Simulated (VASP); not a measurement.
# ZnS: energy against the displacement of an atom

ZnS (zinc blende, F-43m, 19.199 Å³/atom and stress up to 0.22 GPa in the relaxed cell, cube axes along x, y and z) under a displacement u of the S atom at (1.339, 1.339, 1.339) Å, one of 2 in the cell, and of all its periodic images, along (0, 0, 1). PBEsol in VASP (plane waves, PAW), 480 eV, 10×10×10 Γ-centred mesh, Gaussian smearing 0.05 eV; the cell and the other atoms are held.

Here q stands for square of the displacement and y for E less E0.

| square of the displacement (Å²) | E less E0 (meV/cell) |
|---|---|
| 0.0000 | 0.0 |
| 0.0004 | 1.2 |
| 0.0016 | 5.0 |
| 0.0049 | 15.1 |
| 0.0324 | ? |

Fit y of the 4 rows that show it with a straight line. Means: q 0.0017250, y 5.33. About the means, the sum of products is 0.045727 and the sum of squares of q is 1.4827e-5; the slope is their ratio. Least squares gives y = 0.01 + 3084·q. Residuals (row less fit): -0.01, -0.04, 0.06, -0.02; standard error 0.05 (degrees of freedom: 2). By symmetry the energy is the same for u and −u. Twice the slope is the force constant of this zone-centre displacement, 6.17 ± 0.03 eV/Å².

Task: What does the fit predict for y at q = 0.0324, and how far is the calculated value from it?

Result: y = 0.01 + 3084 × 0.0324 = 99.93 meV/cell. The calculation gives 99.3 meV/cell, 0.63 meV/cell below the prediction (0.6 % of the range of y in the table). The row lies outside the fitted rows, so this is an extrapolation. The scatter of the fitted rows lies at the last printed digit.

A polynomial of degree 2 through the 6 other runs of the series gives 99.3 there, so most of the miss is curvature that the fit leaves out. Rows are the converged runs of the series near zero and its far end, less any whose ions stayed unrelaxed beside relaxed ones; series whose fitted rows scatter by over a few per cent of the range, as at a crossing or softening among them, aren't shown in this form. Most that stay on the fit to the last digits aren't either.
